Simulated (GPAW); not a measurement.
**Short convergence ladders for CeO2 (I4mm, 3 atoms in the cell)**

```
CELL_PARAMETERS angstrom
      0.00000     2.69148     2.69148
      2.69148     0.00000     2.69148
      2.69148     2.69148     0.00000
ATOMIC_POSITIONS crystal
  Ce 0.00929 0.00929 0.99071
  O  0.25000 0.25000 0.25000
  O  0.75000 0.75000 0.75000
```

Base method: PBE, GPAW PAW datasets PBE (gpaw-data 1.0.1) (plane waves; GPAW).

Base settings: mode = pw; ecut = 900 eV; xc = PBE; kpts = 4 4 4; mesh shift (steps) = 0 0 0; occupations.name = fermi-dirac; occupations.width = 0.01 eV; nbands = -6; convergence.density = 1e-05 e/electron; convergence.energy = 1e-05 eV/electron.

The count of work is k-points × plane waves × bands × iterations; it is no time. Core times come from one kind of shared machine, to one figure; runs under 30 s give none.

**Shifted k-point meshes**

In this ladder: kpts_shift = 0.5 0.5 0.5.

Shifted meshes do not hold Γ, so a gap read on them misses any band edge there.

Only quantities that move along the ladder and can be compared are tabulated.

```tsv
kpts	largest difference of a force vector from the last step's (eV/Å)	gap on the mesh (eV)	count of work / last	core time / last (rough)
2 2 2	0.015	2.407	0.012	–
3 3 3	0.000	2.171	0.047	0.09
4 4 4	0.001	2.159	0.097	0.2
6 6 6	0.001	2.062	0.35	0.6
7 7 7	0.000	2.048	0.49	0.7
9 9 9	0.000	2.029	1.0	1
```

Coarsest kpts that holds the forces within 0.01 eV/Å of the last step, with all finer ones: 3 3 3, at 0.047 of the last step's count of work and about 0.09 of the last step's time; the step before is off by 0.015 eV/Å.

**The setting conv density**

Moved along: convergence.energy, convergence.eigenstates.

The mesh stays at the base's, so the ladder's end is converged at best in this setting alone.

Only quantities that move along the ladder and can be compared are tabulated.

```tsv
convergence.density	largest difference of a force vector from the last step's (eV/Å)
0.01 e/electron	0.080
0.001 e/electron	0.007
0.0001 e/electron	0.000
1e-05 e/electron	0.000
```

Coarsest convergence.density that holds the forces within 0.005 eV/Å of the last step, with all finer ones: 0.0001 e/electron; the step before is off by 0.007 eV/Å.

On the base run: the starting cell has typed, rounded lattice constants, without a prior relaxation at this level. Its lattice was rescaled by up to half a per cent. One atom was moved a little off its site on purpose. Spin-orbit coupling is off. The f electrons are in the valence without U or exact exchange, which can misplace them near the Fermi level. Spin-orbit terms, which matter for f shells, are left out.

Left out of this page: 2 runs of the series failed or unconverged.
